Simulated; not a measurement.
A structure of (AlN)2/(GaN)8 wurtzite (10-10) superlattice on AlN off equilibrium:

```xyz
40
Lattice="3.1302 0.0000 0.0000 0.0000 5.0182 0.0000 0.0000 0.0000 28.2785" Properties=species:S:1:pos:R:3 pbc="T T T"
Al     0.0000     0.0000     0.0000
N      0.0000     1.8868     0.0000
Al     1.5651     2.5091     0.9036
N      1.5651     4.3959     0.9036
Al     1.5651     0.0000     2.7109
N      1.5651     1.8868     2.7109
Al     0.0000     2.5091     3.6145
N      0.0000     4.3959     3.6145
Ga     0.0000     0.0000     5.4705
N      0.0000     1.8868     5.4705
Ga     1.5651     2.5091     6.4229
N      1.5651     4.3959     6.4229
Ga     1.5651     0.0000     8.3276
N      1.5651     1.8868     8.3276
Ga     0.0000     2.5091     9.2800
N      0.0000     4.3959     9.2800
Ga     0.0000     0.0000    11.1847
N      0.0000     1.8868    11.1847
Ga     1.5651     2.5091    12.1370
N      1.5651     4.3959    12.1370
Ga     1.5651     0.0000    14.0418
N      1.5651     1.8868    14.0418
Ga     0.0000     2.5091    14.9941
N      0.0000     4.3959    14.9941
Ga     0.0000     0.0000    16.8989
N      0.0000     1.8868    16.8989
Ga     1.5651     2.5091    17.8512
N      1.5651     4.3959    17.8512
Ga     1.5651     0.0000    19.7559
N      1.5651     1.8868    19.7559
Ga     0.0000     2.5091    20.7083
N      0.0000     4.3959    20.7083
Ga     0.0000     0.0000    22.6130
N      0.0000     1.8868    22.6130
Ga     1.5651     2.5091    23.5654
N      1.5651     4.3959    23.5654
Ga     1.5651     0.0000    25.4701
N      1.5651     1.8868    25.4701
Ga     0.0000     2.5091    26.4225
N      0.0000     4.3959    26.4225
```

All values below come from PBE (plane waves to 420 eV, PAW). Spin–orbit coupling is left out. Its k-point mesh 8×5×1, Fermi–Dirac width 0.01 eV.

Problem. What forces act on the atoms (eV/Å, in the order given), and what is the pressure?

Solution. 
| atom | Fx | Fy | Fz |
|---|---|---|---|
| Al1 | 0.000 | -0.368 | -0.498 |
| N2 | 0.000 | 0.069 | 0.469 |
| Al3 | 0.000 | -0.355 | -0.143 |
| N4 | 0.000 | 0.312 | -0.096 |
| Al5 | 0.000 | -0.355 | 0.143 |
| N6 | 0.000 | 0.312 | 0.096 |
| Al7 | 0.000 | -0.368 | 0.498 |
| N8 | 0.000 | 0.069 | -0.469 |
| Ga9 | 0.000 | -0.571 | 0.136 |
| N10 | 0.000 | 0.879 | -0.872 |
| Ga11 | 0.000 | -0.598 | 0.502 |
| N12 | 0.000 | 0.634 | 0.539 |
| Ga13 | 0.000 | -0.614 | -0.377 |
| N14 | 0.000 | 0.609 | -0.467 |
| Ga15 | 0.000 | -0.599 | 0.374 |
| N16 | 0.000 | 0.604 | 0.456 |
| Ga17 | 0.000 | -0.604 | -0.373 |
| N18 | 0.000 | 0.602 | -0.453 |
| Ga19 | 0.000 | -0.601 | 0.372 |
| N20 | 0.000 | 0.602 | 0.451 |
| Ga21 | 0.000 | -0.603 | -0.372 |
| N22 | 0.000 | 0.602 | -0.451 |
| Ga23 | 0.000 | -0.602 | 0.372 |
| N24 | 0.000 | 0.602 | 0.450 |
| Ga25 | 0.000 | -0.602 | -0.372 |
| N26 | 0.000 | 0.602 | -0.450 |
| Ga27 | 0.000 | -0.603 | 0.372 |
| N28 | 0.000 | 0.602 | 0.451 |
| Ga29 | 0.000 | -0.601 | -0.372 |
| N30 | 0.000 | 0.602 | -0.451 |
| Ga31 | 0.000 | -0.604 | 0.373 |
| N32 | 0.000 | 0.602 | 0.453 |
| Ga33 | 0.000 | -0.599 | -0.374 |
| N34 | 0.000 | 0.604 | -0.456 |
| Ga35 | 0.000 | -0.614 | 0.377 |
| N36 | 0.000 | 0.609 | 0.467 |
| Ga37 | 0.000 | -0.598 | -0.502 |
| N38 | 0.000 | 0.634 | -0.539 |
| Ga39 | 0.000 | -0.571 | -0.136 |
| N40 | 0.000 | 0.879 | 0.872 |

Pressure: 7.99 GPa.
